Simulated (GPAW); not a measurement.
GPAW run on YCo2Ge2 (I4/mmm, 5 atoms in the cell): self-consistent single point.

Method of the run: PBEsol, GPAW PAW datasets PBEsol (made by gpaw-setup) (plane waves; GPAW).

```
Y(CoGe)2
1.0
   -1.97187     1.97187     5.04209
    1.97187    -1.97187     5.04209
    1.97187     1.97187    -5.04209
Y Co Ge
1 2 2
Direct
  0.00000   0.00000   0.00000
  0.75000   0.25000   0.50000
  0.25000   0.75000   0.50000
  0.62888   0.62888   0.00000
  0.37112   0.37112   0.00000
```

Reference input (self-consistent single point, DFT LDA (Perdew-Wang 92), plane waves, GPAW PAW datasets LDA (gpaw-data 1.0.1)): mode = pw; ecut = 850 eV; xc = LDA; kpts = 7 7 7; mesh shift (steps) = 0 0 0; occupations.name = methfessel-paxton; occupations.width = 0.2 eV; occupations.order = 0; nbands = -13; convergence.density = 1e-05 e/electron; symmetry.symmorphic = false; symmetry.tolerance = 0.0005. This run's input differs from it in these lines:

```diff
@@ -16,3 +16,3 @@
 calc = GPAW(mode=PW(850),
-            xc='LDA',
+            xc='PBEsol',
             kpts=(7, 7, 7),
```

Its files differ too (potentials: GPAW PAW datasets PBEsol (made by gpaw-setup)).

Output, abridged:

```
     iter     time        total  log10-change:
                         energy   eigst   dens
iter:   1 --:--:--   -38.319745
iter:   2 --:--:--   -36.930109   -0.66  -1.13
iter:   3 --:--:--   -36.541144   -1.34  -1.25
iter:   4 --:--:--   -36.321026   -1.91  -1.35
iter:   5 --:--:--   -36.485067   -1.64  -1.58
iter:   6 --:--:--   -36.319669   -2.36  -1.63
iter:   7 --:--:--   -36.281260   -2.67  -1.93
iter:   8 --:--:--   -36.280644   -3.59  -2.41
iter:   9 --:--:--   -36.279988c  -4.09  -2.54
iter:  10 --:--:--   -36.280032c  -5.01  -3.06
iter:  11 --:--:--   -36.280025c  -5.34  -3.10
iter:  12 --:--:--   -36.279942c  -5.43  -3.24
iter:  13 --:--:--   -36.279906c  -5.74  -3.49
iter:  14 --:--:--   -36.279918c  -6.93  -3.72
iter:  15 --:--:--   -36.279931c  -7.18  -3.98
iter:  16 --:--:--   -36.279930c  -7.95c -4.28
iter:  17 --:--:--   -36.279929c  -7.72c -4.32
iter:  18 --:--:--   -36.279929c  -7.59c -4.39
iter:  19 --:--:--   -36.279926c  -8.07c -4.55
iter:  20 --:--:--   -36.279924c  -8.84c -4.58
iter:  21 --:--:--   -36.279930c  -8.47c -4.59
iter:  22 --:--:--   -36.279929c  -8.50c -4.84
iter:  23 --:--:--   -36.279928c  -9.24c -4.97
iter:  24 --:--:--   -36.279927c  -9.11c -5.07c
Converged after 24 iterations.

Dipole moment: (-0.000000, 0.000000, -0.000004) |e|*Ang

Energy contributions relative to reference atoms: (reference = -281886.679582)

Kinetic:        +55.200992
Potential:      -46.150326
External:        +0.000000
XC:             -44.935566
Entropy (-ST):   -0.072598
Local:           -0.358728
SIC:             +0.000000
--------------------------
Free energy:    -36.316226
Extrapolated:   -36.279927

Showing only first 2 kpts
 Kpt  Band  Eigenvalues  Occupancy
  0    16      8.75737    2.00000
  0    17      8.86939    2.00000
  0    18      9.05752    1.99900
  0    19      9.37478    1.70450

  1    16      8.64746    2.00000
  1    17      8.68289    2.00000
  1    18      9.04816    1.99921
  1    19      9.64573    0.38442

Fermi level: 9.52273

No gap
   [... lines left out ...]
Energy (eV): -36.279927

Forces in eV/Ang:
  0 Y     0.00000    0.00000    0.00000
  1 Co    0.00000    0.00000    0.00000
  2 Co    0.00000    0.00000    0.00000
  3 Ge    0.00000    0.00000   -0.06212
  4 Ge    0.00000    0.00000    0.06212

Stress tensor:
     0.019511     0.000000     0.000000
     0.000000     0.019511    -0.000000
     0.000000    -0.000000     0.019947
Stress (GPa, Voigt): [ 3.126   3.126   3.1958 -0.      0.      0.    ]
```

The run converged in 24 iterations. GPAW prints stress with tension positive. Against the reference run the pressure goes from -7.39 to -3.15 GPa and the largest force goes from 0.171 to 0.062 eV/Å.

The starting cell comes from a database of computed structures (which also holds hypothetical and non-ambient phases and stackings), without a prior relaxation at this level. Its lattice was rescaled by a random factor within 2.5 % of one. Spin polarisation is off. With a pressure of about -3 GPa the cell is away from its equilibrium volume at this level.

Cost on one core of a shared machine: roughly 4 min.
